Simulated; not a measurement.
Structures of equal composition on the (0001) surface of wurtzite GaN (Ga plane on top): 2x2 cell from a buckled start; relaxed from the ideal Ga-terminated 1x1. The slabs share one bottom face, and each structure is named by its start. These are constructed structures in small cells; real faces may alloy, dewet or reconstruct in larger ones, and not all known structures of the face are among them. Slabs of five GaN bilayers, Fermi-Dirac smearing of 0.025 eV. Bottom of the slabs: H caps. Relaxed from the named starts with such symmetry as they have, on meshes of like density; energies extrapolated to zero smearing; spin only where a row says so; no spin-orbit coupling, no U. Brackets mark spin-polarised runs, whose order is one that fits the cell; both structures were run in 2x2 cells, and moments are per 2x2 cell. Where a second, spin-polarised start was run, the lower counts.

Method: PBE (plane waves to 420 eV, PAW).

### Question
Order them by energy per 1x1 cell (lowest first) at the level PBE.

### Answer
2x2 cell from a buckled start (0.000 eV [spin, 0.9 μB a cell], no gap on the mesh), relaxed from the ideal Ga-terminated 1x1 (0.048 eV (like top atoms buckled by 0.7 Å, threefold symmetry kept) [spin, 0.9 μB a cell], no gap on the mesh)
